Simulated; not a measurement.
Functionals compared on H on the 1x1 (110) surface of 3C silicon carbide (cut with top plane C + Si), one in a 2x2 cell, started at the site 'over Si at depth 1.5 Å', in the program (plane waves, PAW). The structure was relaxed with PBE; the other rows are single points on it, each with its references at the same level. Cutoff 420 eV (500 eV for r2SCAN).

Slab: 49 atoms, 7.7 Å thick at the start under the adsorbate (thin: gaps and levels are the slab's own); k 3x3x1, smearing 0.01 eV, dipole-corrected; 24 atoms held, the rest relaxed; symmetry of the start imposed; spin-polarised, ending with about 0.1 μB a cell, a value that depends on the mesh; orders that need a larger cell were not tried, no spin-orbit, no U, no dispersion correction. The slab shows no gap on its mesh. At the end it is bonded to C. In PBE it is, or lies within 0.03 eV of, the lowest of the starts that converged. These notes are the PBE run's. RPBE: The program's check for a lower electronic state was not made. r2SCAN: The program's check for a lower electronic state was not made. Adsorption energies are against ½ H2(g). A negative adsorption energy means that the adsorbate is more stable on the surface than in its reference.

```
functional  adsorption energy (eV)  work function of the top face (eV)          rough cost of the single point
----------  ----------------------  ----------------------------------  --------------------------------------
PBE                          -1.28                                3.91                                       –
RPBE                         -1.17                                3.79             very roughly 6 core-minutes
r2SCAN                           …                                   …  about 10 core-minutes (a rough figure)
```

Task: Complete the blanks.

Result: 
- r2SCAN, adsorption energy (eV): -1.17
- r2SCAN, work function of the top face (eV): 3.82

The program is an electronic-structure code.
